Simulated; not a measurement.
H on the 1x1 (100) surface of rock-salt NbC (cut with top plane C + Nb), one in a 1x1 cell, energies for each (10.1 Å²). Energies are against ½ H2(g), without zero-point or thermal terms; each row is named by its start. Symmetry kept H from sliding sideways off its site, so a site needn't be a true minimum.

Level of theory: PBE (plane waves to 420 eV, PAW).

### Question
Which site binds most strongly?
A) hollow C-C-Nb-Nb
B) top Nb
C) top C

### Answer
C, top C. Adsorption energies: top C 0.34 eV; top Nb 0.81 eV; hollow C-C-Nb-Nb 1.02 eV.
